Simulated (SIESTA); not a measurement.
Worked example: self-consistent single point of CsCl (P4mm, 2 atoms in the cell) in SIESTA.

Method of the run: GGA PBE, numerical atomic orbitals DZP, PseudoDojo PBE standard norm-conserving potentials (rewritten from UPF to PSML) run with SIESTA.

The change in words: 1 x 1 x 1 supercell, one Cs atom moved by 0.02 angstrom along z. Reference geometry:
```
CELL_PARAMETERS angstrom
      4.14060     0.00000     0.00000
      0.00000     4.14060     0.00000
      0.00000     0.00000     4.14060
ATOMIC_POSITIONS crystal
  Cs 0.00000 0.00000 0.00000
  Cl 0.50000 0.50000 0.50000
```

Reference input (self-consistent single point, DFT, GGA PBE, numerical atomic orbitals DZP, PseudoDojo PBE standard norm-conserving potentials (rewritten from UPF to PSML)): XC.functional = GGA; XC.authors = PBE; potentials = PseudoDojo PBE standard; PAO.BasisSize = DZP; PAO.EnergyShift = 0.01 Ry; MeshCutoff = 300 Ry; kgrid.MonkhorstPack = 6 6 6; OccupationFunction = FD; ElectronicTemperature = 232.09 K; MaxSCFIterations = 150; SCF.Mixer.Method = Pulay; SCF.Mixer.Weight = 0.1. This run's input differs from it in these lines:

```diff
@@ -18,3 +18,3 @@
 %block AtomicCoordinatesAndAtomicSpecies
-     0.000000000    0.000000000    0.000000000  1
+     0.000000000    0.000000000    0.019999098  1
      2.070300000    2.070300000    2.070300000  2
```

Log, with long lists cut:

```
        iscf     Eharris(eV)        E_KS(eV)     FreeEng(eV)     dDmax    Ef(eV) dHmax(eV)
   scf:    1    -1084.419251    -1084.184620    -1084.184620  0.296490 -5.603695  2.940492
   scf:    2    -1084.409216    -1084.299631    -1084.299631  0.024984 -5.856599  2.348239
   scf:    3    -1084.646343    -1084.524687    -1084.524687  0.134999 -3.062079  0.454531
   scf:    4    -1084.489201    -1084.514579    -1084.514579  0.071322 -3.493007  0.789732
   scf:    5    -1084.542391    -1084.531582    -1084.531582  0.038021 -3.457826  0.128974
   scf:    6    -1084.532031    -1084.531992    -1084.531992  0.011755 -3.436945  0.038257
   scf:    7    -1084.532023    -1084.532029    -1084.532029  0.003354 -3.426321  0.016618
   scf:    8    -1084.532041    -1084.532036    -1084.532036  0.000811 -3.425896  0.004314
   scf:    9    -1084.532036    -1084.532036    -1084.532036  0.000363 -3.426511  0.002492
   scf:   10    -1084.532037    -1084.532037    -1084.532037  0.000196 -3.424690  0.000085
mix: Pulay -- inversion failed, > SVD [rank/size] 4 / 7
   scf:   11    -1084.532037    -1084.532037    -1084.532037  0.000010 -3.424612  0.000002
mix: Pulay -- inversion failed, > SVD [rank/size] 4 / 7
   scf:   12    -1084.532037    -1084.532037    -1084.532037  0.000000 -3.424612  0.000002
SCF Convergence by DM+H criterion
max |DM_out - DM_in|         :     0.0000000971
max |H_out - H_in|      (eV) :     0.0000019442
SCF cycle converged after 12 iterations

Using DM_out to compute the final energy and forces

siesta: E_KS(eV) =            -1084.5320

siesta: E_KS - E_eggbox =     -1084.5320

siesta: Atomic forces (eV/Ang):
     1    0.000000   -0.000000   -0.021735
     2   -0.000000   -0.000000    0.021726
   Tot    0.000000   -0.000000   -0.000009
   Max    0.021735
   Res    0.012546    sqrt( Sum f_i^2 / 3N )
   Max    0.021735    constrained

Stress tensor Voigt[x,y,z,yz,xz,xy] (kbar):       -8.88       -8.88       -8.86        0.00       -0.00       -0.00
(Free)E + p*V (eV/cell)    -1084.1390
Target enthalpy (eV/cell)    -1084.5320

siesta: Program's energy decomposition (eV):
siesta: FreeEng =     -1084.532037

   [... lines left out ...]
siesta:    -0.005540   -0.000000   -0.000000
siesta:    -0.000000   -0.005540    0.000000
siesta:    -0.000000    0.000000   -0.005530

siesta: Cell volume =         70.988800 Ang**3

siesta: Pressure (static):
siesta:                Solid            Molecule  Units
siesta:           0.00006030          0.00005802  Ry/Bohr**3
siesta:           0.00553653          0.00532733  eV/Ang**3
siesta:           8.87050594          8.53531747  kBar
```

The run converged in 12 iterations. Against the reference run the free energy is nearly the same (within 1 meV/atom), the pressure moves little (0.88 to 0.89 GPa), the largest force goes from 0.000 to 0.022 eV/Å and the gap on the mesh stays at 4.854 eV.

The starting cell has typed, rounded lattice constants, without a prior relaxation at this level. Its lattice was rescaled by up to half a per cent. For this run, on top of that: 1 x 1 x 1 supercell, one Cs atom moved by 0.02 angstrom along z. Values carry the incompleteness of an atom-centred basis. The basis of the alkali or alkaline-earth atoms may lack their empty d shell, which can raise the gap.
